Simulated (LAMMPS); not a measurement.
Consider a melt made from Mo (bcc), 1024 atoms, at 2610 K and 0 GPa, brought to that temperature within a few picoseconds in molecular dynamics.

Computed with classical MD, pair style meam, file library.meam (library.meam-Mo), run in LAMMPS.

```csv
t (ps),MSD (Å²)
0.1000,0.270
0.2000,0.455
0.3000,0.592
0.4000,0.713
0.5000,0.835
0.6000,0.957
0.7000,1.07
0.8000,1.19
0.9000,1.31
1.100,1.54
1.300,1.75
1.500,1.98
1.700,2.20
2.000,2.54
2.300,2.86
2.700,3.31
3.200,3.86
3.700,4.43
4.300,5.09
5.000,5.87
5.800,6.76
6.800,7.91
7.900,9.14
9.200,10.6
10.70,12.2
12.50,14.2
14.50,16.6
16.90,19.3
19.60,22.4
22.80,26.1
26.60,30.4
30.90,35.4
36.00,41.1
```

Question: Read off the state found, the self-diffusion coefficient of Mo (not corrected for cell size; error set to 5 % at least).

Answer: In three dimensions D is one sixth of the slope of the MSD at long times (fitted over 20 to 60 % of the run); 1 Å²/ps is 1e-4 cm²/s. state found: liquid; self-diffusion coefficient of Mo (not corrected for cell size; error set to 5 % at least): (1.91 ± 0.10) × 10^-5 cm²/s.

Caution: the potential MEAM library.meam-Mo is a first-neighbour MEAM set with a 4 Å cutoff, used here without a parameter file and away from the static properties it was fitted to. Caution: this liquid lies under the measured melting point of 2896 K, so it is undercooled or the potential melts low.
